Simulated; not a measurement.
# Several settings converged on a (111) slab of ZrO2 (cut from a parent of space group no. 225; 9 atoms in the cell)

```
CELL_PARAMETERS angstrom
      3.61717     0.00000     0.00000
      1.80859     3.13256     0.00000
      0.00000     0.00000    21.38348
ATOMIC_POSITIONS crystal
  O  0.33333 0.33333 0.32736
  O  0.00000 0.00000 0.39641
  O  0.66667 0.66667 0.46547
  O  0.33333 0.33333 0.53453
  O  0.00000 0.00000 0.60359
  O  0.66667 0.66667 0.67264
  Zr 0.66667 0.66667 0.36188
  Zr 0.00000 0.00000 0.50000
  Zr 0.33333 0.33333 0.63811
```

Base method: PBE (plane waves, PAW).

Base settings: basis.ecutwfc = 420 eV; kpoints.mp_grid.grid = 7 7 1; hamiltonian.xc = pbe; hamiltonian.pseudopotentials = {kind: paw} (the program's default PAW files); scf.occupations.method = fermi_dirac; scf.occupations.width = 0.01 eV.

The count of work is k-points × plane waves × bands × iterations; it is no time. 

**The k-point mesh**

Only quantities that move along the ladder and can be compared are tabulated.

| kpoints.mp_grid.grid | free energy less the last step's (meV/atom) | largest difference of a force vector from the last step's (eV/Å) | gap on the mesh (eV) | count of work / last |
|---|---|---|---|---|
| 2 2 1 | 86.90 | 0.418 | 3.461 | 0.051 |
| 3 3 1 | 0.90 | 0.050 | 3.760 | 0.068 |
| 4 4 1 | 0.12 | 0.002 | 3.585 | 0.091 |
| 5 5 1 | -0.05 | 0.001 | 3.648 | 0.11 |
| 6 6 1 | 0.03 | 0.000 | 3.585 | 0.16 |
| 7 7 1 | -0.02 | 0.000 | 3.618 | 0.18 |
| 8 8 1 | 0.00 | 0.000 | 3.585 | 0.23 |
| 9 9 1 | 0.00 | 0.000 | 3.606 | 0.27 |
| 10 10 1 | -0.01 | 0.000 | 3.585 | 0.32 |
| 12 12 1 | 0.00 | 0.000 | 3.585 | 0.43 |
| 14 14 1 | 0.01 | 0.000 | 3.585 | 0.55 |
| 17 17 1 | 0.00 | 0.000 | 3.591 | 0.75 |
| 20 20 1 | 0.00 | 0.000 | 3.585 | 1.0 |

Coarsest kpoints.mp_grid.grid that holds the free energy within 5 meV/atom of the last step, with all finer ones: 3 3 1, at 0.068 of the last step's count of work; the step before is off by 87 meV/atom.

Coarsest kpoints.mp_grid.grid that holds the forces within 0.005 eV/Å of the last step, with all finer ones: 4 4 1, at 0.091 of the last step's count of work; the step before is off by 0.050 eV/Å.

The gap on the mesh jumps up and down from mesh to mesh; it is no smooth measure of convergence.

**The depth of the slab**

On a (111) slab of ZrO2 (cut from a parent of space group no. 225; 3 atoms in the cell), and deeper slabs.

Surface energy = (E_slab − N e_bulk)/2A, with e_bulk from the bulk crystal on its finest mesh (328 k-points); errors per atom of slab and bulk, whose meshes differ, grow with N.

The mesh stays at the base's, so the ladder's end is converged at best in this setting alone.

Only quantities that move along the ladder and can be compared are tabulated.

| atoms | unrelaxed surface energy (J/m²) | gap on the mesh (eV) | count of work / last |
|---|---|---|---|
| 3 | 1.066 | 3.183 | 0.031 |
| 6 | 0.876 | 3.733 | 0.069 |
| 9 | 0.885 | 3.618 | 0.14 |
| 12 | 0.885 | 3.551 | 0.23 |
| 15 | 0.885 | 3.507 | 0.33 |
| 18 | 0.885 | 3.477 | 0.43 |
| 21 | 0.885 | 3.457 | 0.55 |
| 24 | 0.885 | 3.442 | 0.69 |
| 30 | 0.885 | 3.424 | 1.0 |

State of the gap on the mesh at the end of the ladder: still drifting one way, by 0.033 eV over the last two steps, so the last step is no safe reference.

Smallest size that holds the unrelaxed surface energy within 0.1 J/m² of the last step, with all finer ones: 6, at 0.069 of the last step's count of work; the step before is off by 0.18 J/m².

On the base run: the starting cell has typed, rounded lattice constants, without a prior relaxation at this level. The slab is cut from that crystal, and its faces are unrelaxed. Its lattice was rescaled by up to half a per cent. Spin polarisation is off, though cut faces can carry moments; a gap of a slab can lie between surface states.

Keys are those of the program.
